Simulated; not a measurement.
Start from BN in the wurtzite structure (space group P6_3mc, No. 186; a = 2.555 Å, c = 4.225 Å). Axes: x lies along a and z along c of the hexagonal cell.

Method: DFT with PBE, PAW potentials and a 420 eV plane-wave cutoff, without spin-orbit coupling.

Base values:

| Item | Result |
|---|---|
| Band gap | 5.23 eV |

The change: uniaxial strain ε_xx = −1.80 %, all other strain components held at zero, atoms relaxed at fixed cell.

Question: Predict the new stress.

Answer: The stress (xx, yy, zz, yz, xz, xy; compression positive) comes out as (17.61, 2.42, 1.06, 0.00, 0.00, 0.00) GPa.

Question: How does this affect the energy relative to the base?

Answer: The energy grows by 5.8 meV/atom.

Question: What happens to the band gap?

Answer: The band gap decreases by 0.154 eV to 5.07 eV.

No phonon test of stability was made.
